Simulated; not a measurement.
## TiN under a change: Hf on a Ti site, symmetric start

The reference is a 16-atom supercell of TiN in the rock salt structure (space group Fm-3m, No. 225; a = 4.247 Å) at its relaxed geometry.

Perturbation: a neutral Hf on a Ti site, symmetric start, atoms relaxed at fixed cell.

Computed with an electronic-structure code, PBE, PAW, cutoff 420 eV, no spin-orbit coupling, earlier PAW set. Settings: 7×7×7 k-points, 0.05 eV Fermi–Dirac smearing.

The pressure goes from zero to 9.4 GPa and the energy gained by relaxation amounts to 0.11 eV. The largest displacement of a host atom from its site in the perfect cell comes out as 0.04 Å and the mean distance from the defect site to its nearest host atoms grows by 0.04 Å (2.12 Å → 2.16 Å).

Final structure:

```
HfTi7N8
1.0
    0.00000     4.24674     4.24674
    4.24674     0.00000     4.24674
    4.24674     4.24674     0.00000
N Hf Ti
8 1 7
Direct
  0.00000   0.00000   0.00000
  0.99538   0.99538   0.50462
  0.99538   0.50462   0.99538
  0.99538   0.50462   0.50462
  0.50462   0.99538   0.99538
  0.50462   0.99538   0.50462
  0.50462   0.50462   0.99538
  0.50000   0.50000   0.50000
  0.25000   0.25000   0.25000
  0.25000   0.25000   0.75000
  0.25000   0.75000   0.25000
  0.25000   0.75000   0.75000
  0.75000   0.25000   0.25000
  0.75000   0.25000   0.75000
  0.75000   0.75000   0.25000
  0.75000   0.75000   0.75000
```

In so small a cell the defect repeats every few ångströms: this is an ordered compound, not a dilute defect. The defect started on the symmetric site and kept its symmetry, so it may sit on a saddle. All final runs are without spin polarisation. An odd electron count without spin: TiN. The defect cell is not spin-polarised.
